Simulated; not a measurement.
# Pressure series in PbTiO3

The parent structure is PbTiO3 (space group P4mm, No. 99; a = 3.839 Å, c = 4.781 Å).

Cell and atoms are relaxed at each pressure.

All numbers come from PBE (plane waves to 420 eV, PAW, no spin-orbit coupling).

```tsv
change	lattice parameter a	gap character	band gap	c/a ratio
base	3.839 Å	indirect, X → Z	1.97 eV	1.245
pressure −2 GPa	3.847 Å	indirect, X → Z	2.08 eV	1.296
pressure −1 GPa	3.841 Å	indirect, X → Z	2.02 eV	1.271
pressure 1.8 GPa	3.846 Å	indirect, X → Z	1.89 eV	1.190
pressure 4.2 GPa	3.885 Å	indirect, X → Z	1.77 eV	1.085
pressure 9 GPa	3.885 Å	indirect, X → Z	1.67 eV	1.031
pressure 18 GPa	3.847 Å	indirect, X → Z	1.56 eV	1.009
pressure 30 GPa	3.797 Å	direct at Z	1.44 eV	1.001
pressure 45 GPa	–	direct at X	1.31 eV	–
pressure 60 GPa	–	direct at X	1.19 eV	–
```

From pressure 9 GPa on, the axis ratios lie over 15 % from the base's, so the cell there is far from its starting form. With Pb present, leaving out spin-orbit coupling can change the band edges. Load acts through the strain it causes; cell and atoms are relaxed under it. Stability against distortions was not tested. Competing high-pressure phases were not computed. All final runs are without spin polarisation.

The program is a code for electronic structure.
